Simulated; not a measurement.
Starting geometry of a relaxation of a model of amorphous Hf18O39Y2, as a machine-learned potential (CHGNet) left it. It is a model cell: composition and starting density were chosen by hand, and all elements were melted together.

```yaml
crystal:
  lattice:
    - [9.17614, 0.00000, 0.00000]
    - [0.00000, 9.17614, 0.00000]
    - [0.00000, 0.00000, 9.17614]
  atoms:
    - { symbol: Hf, position: [0.35050, 0.55418, 0.73696] }
    - { symbol: Hf, position: [0.70625, 0.70786, 0.85008] }
    - { symbol: Hf, position: [0.28030, 0.84598, 0.45064] }
    - { symbol: Hf, position: [0.95316, 0.94708, 0.29973] }
    - { symbol: Hf, position: [0.31996, 0.14229, 0.74490] }
    - { symbol: Hf, position: [0.41434, 0.36676, 0.38218] }
    - { symbol: Hf, position: [0.64834, 0.06538, 0.94999] }
    - { symbol: Hf, position: [0.87583, 0.40031, 0.84372] }
    - { symbol: Hf, position: [0.64298, 0.61821, 0.52219] }
    - { symbol: Hf, position: [0.35054, 0.04180, 0.15911] }
    - { symbol: Hf, position: [0.78213, 0.57861, 0.19579] }
    - { symbol: Hf, position: [0.56832, 0.99468, 0.52902] }
    - { symbol: Hf, position: [0.26927, 0.37140, 0.03949] }
    - { symbol: Hf, position: [0.73113, 0.23557, 0.27130] }
    - { symbol: Hf, position: [0.03244, 0.60666, 0.53567] }
    - { symbol: Hf, position: [0.41431, 0.69953, 0.06883] }
    - { symbol: Hf, position: [0.02415, 0.11947, 0.98354] }
    - { symbol: Hf, position: [0.08472, 0.26191, 0.51871] }
    - { symbol: O, position: [0.46340, 0.49499, 0.56377] }
    - { symbol: O, position: [0.08176, 0.03385, 0.47324] }
    - { symbol: O, position: [0.82747, 0.18897, 0.86228] }
    - { symbol: O, position: [0.48589, 0.67892, 0.84185] }
    - { symbol: O, position: [0.68710, 0.81350, 0.64730] }
    - { symbol: O, position: [0.47889, 0.92235, 0.01300] }
    - { symbol: O, position: [0.09403, 0.16403, 0.72655] }
    - { symbol: O, position: [0.35220, 0.95662, 0.63096] }
    - { symbol: O, position: [0.55644, 0.17075, 0.12061] }
    - { symbol: O, position: [0.07635, 0.94297, 0.87057] }
    - { symbol: O, position: [0.11330, 0.02546, 0.16523] }
    - { symbol: O, position: [0.91021, 0.26254, 0.38669] }
    - { symbol: O, position: [0.86531, 0.58890, 0.96066] }
    - { symbol: O, position: [0.78872, 0.90233, 0.90102] }
    - { symbol: O, position: [0.78736, 0.38016, 0.11300] }
    - { symbol: O, position: [0.50143, 0.77084, 0.44983] }
    - { symbol: O, position: [0.57646, 0.21322, 0.43459] }
    - { symbol: O, position: [0.91719, 0.76443, 0.17571] }
    - { symbol: O, position: [0.38499, 0.50671, 0.17824] }
    - { symbol: O, position: [0.05669, 0.34744, 0.98333] }
    - { symbol: O, position: [0.07022, 0.78188, 0.40912] }
    - { symbol: O, position: [0.84043, 0.07982, 0.13626] }
    - { symbol: O, position: [0.26468, 0.14690, 0.96851] }
    - { symbol: O, position: [0.96003, 0.72015, 0.71994] }
    - { symbol: O, position: [0.23365, 0.68679, 0.61358] }
    - { symbol: O, position: [0.29114, 0.25383, 0.22975] }
    - { symbol: O, position: [0.41148, 0.01057, 0.36507] }
    - { symbol: O, position: [0.16418, 0.45655, 0.43268] }
    - { symbol: O, position: [0.77385, 0.98950, 0.43106] }
    - { symbol: O, position: [0.84008, 0.60931, 0.42038] }
    - { symbol: O, position: [0.63094, 0.68033, 0.08263] }
    - { symbol: O, position: [0.36917, 0.35871, 0.83832] }
    - { symbol: O, position: [0.29577, 0.81293, 0.20866] }
    - { symbol: O, position: [0.55575, 0.09988, 0.75053] }
    - { symbol: O, position: [0.23958, 0.59702, 0.94938] }
    - { symbol: O, position: [0.30890, 0.25171, 0.55385] }
    - { symbol: O, position: [0.62631, 0.46993, 0.33416] }
    - { symbol: O, position: [0.99533, 0.41915, 0.66473] }
    - { symbol: O, position: [0.71601, 0.51744, 0.72297] }
    - { symbol: Y, position: [0.93088, 0.95379, 0.67322] }
    - { symbol: Y, position: [0.04687, 0.74061, 0.97324] }
```

These are PBE, scalar-relativistic without spin-orbit coupling (plane waves to 420 eV, PAW) values and carry that method's errors. Sampling: the zone centre alone; Fermi-Dirac width 0.02 eV; no spin polarisation. The cell may change its shape at fixed volume.

Neighbours within Hf-Hf 3.34 Å, Hf-O 2.80 Å, Hf-Y 3.54 Å, O-O 1.58 Å, O-Y 2.82 Å, Y-Y 3.74 Å count as bonded. Two cations that share two anions don't count as bonded, nor two that share one unless they lie closer than Hf-Hf 3.25 Å, Hf-Y 3.45 Å, Y-Y 3.64 Å.

Question: What does the relaxation do?

Answer: The energy falls by 33 meV/atom in 34 steps, and the largest force component goes from 0.49 to 0.015 eV/Å. The calculation finished and met its thresholds. Stress components of up to 2.4 GPa stay. Mean coordination at one set of cut-offs (metal atoms count anions alone where O, N, F or Cl are present): Hf 6.33 to 6.28, O 3.23 to 3.23, Y 6.00 to 6.50.

Question: How do the atoms move (Å, apart from the cell's own change and a common shift)?

Answer: 
```csv
atom,dx,dy,dz
O34,-0.84,-0.88,-0.54
O49,0.02,0.30,1.26
O27,0.04,0.94,-0.59
O22,0.40,-0.12,0.74
Hf16,0.11,-0.45,0.70
O23,-0.66,-0.28,-0.43
O51,-0.11,0.00,-0.73
O32,-0.16,0.29,-0.66
O24,0.42,0.53,0.19
O37,-0.55,-0.25,0.28
Hf1,0.55,-0.07,0.34
Hf11,0.43,0.44,0.01
Hf14,-0.14,0.42,-0.33
O33,0.21,0.45,-0.02
O45,0.00,-0.48,0.06
Hf2,0.05,0.31,-0.37
O43,0.14,-0.19,0.39
Hf9,-0.22,-0.22,-0.33
O39,-0.07,0.04,0.41
O36,0.30,0.26,0.03
O35,-0.01,-0.17,-0.36
Hf3,-0.01,-0.12,0.38
O31,0.03,0.39,0.02
O55,-0.30,-0.18,-0.16
O30,-0.11,-0.34,-0.16
O53,0.28,-0.23,0.08
O21,-0.01,0.37,0.03
O54,-0.10,-0.31,-0.15
Hf7,0.07,0.33,-0.11
O47,0.13,-0.13,0.30
Y59,0.33,0.03,0.00
Y58,0.27,-0.10,-0.15
O26,0.00,-0.14,0.30
O44,0.18,-0.27,-0.03
O52,-0.01,0.19,-0.26
Hf8,-0.05,0.24,0.19
Hf4,0.00,0.29,-0.01
Hf13,0.20,-0.20,-0.05
Hf6,-0.25,-0.10,0.09
Hf12,0.08,0.23,-0.09
O19,0.06,-0.25,0.07
O40,-0.19,0.10,-0.15
O48,0.07,-0.23,0.03
Hf10,-0.06,-0.23,0.00
Hf15,0.10,-0.08,0.19
O57,-0.16,0.16,-0.03
O50,-0.05,-0.11,-0.19
O46,-0.11,-0.19,0.05
O29,-0.05,0.20,0.00
Hf17,0.04,0.12,-0.15
O42,-0.19,-0.01,0.00
O20,0.16,-0.04,-0.06
Hf18,-0.16,-0.04,-0.01
O25,-0.11,-0.09,-0.05
O41,0.01,-0.11,-0.06
O28,-0.07,-0.03,0.09
O38,0.10,0.02,-0.04
O56,-0.09,0.01,0.06
Hf5,0.01,-0.04,-0.03
```
